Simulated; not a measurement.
Take Cd in the hcp (Mg type) structure (space group P6_3/mmc, No. 194; a = 3.0161 Å, c = 5.8191 Å) as the base.

Now apply this change: cell and atoms relaxed at a pressure of 22.5 GPa.

Levels (PAW): PBE (420 eV, scalar-relativistic without spin-orbit coupling); r2SCAN (500 eV, no spin-orbit coupling).

The geometry is relaxed with PBE.

| Quantity | Result |
|---|---|
| PBE pressure | 22.5 GPa |

Q: Predict the pressure from r2SCAN.

A: The pressure falls by 3.1 GPa to 19.4 GPa.

Single points use the geometry relaxed with PBE. Their cutoffs differ, which shifts pressures a little. Load acts through the strain it causes; cell and atoms are relaxed under it. Whether these cells are dynamically stable was not tested. No other phases were tried under pressure.
